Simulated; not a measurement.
Rock-salt TbN was calculated with PBE-D3(BJ) (plane waves, PAW).

Numerical settings: plane-wave cutoff 520 eV, spin-polarised with parallel moments, scalar-relativistic PAW data made under PBE.

Computed at the level's own relaxed cell.

Estimate the equilibrium volume per atom and lattice constant a that the calculation returns.


* **equilibrium volume per atom**: 14.30 Å³/atom
* **lattice constant a**: 4.855 Å

Measured, for comparison: equilibrium volume per atom 14.90 Å³/atom (temperature not stated, not corrected to a static lattice; as tabulated in Natali et al. (2013), arXiv:1208.2410). Computed (rounded) less measured: equilibrium volume per atom -4.0 %.

Note: the magnetic order was assumed, not searched for or taken from measurement; the 4f shell is treated without U or exact exchange, so its levels and filling can be wrong.

Spin–orbit coupling is not included.
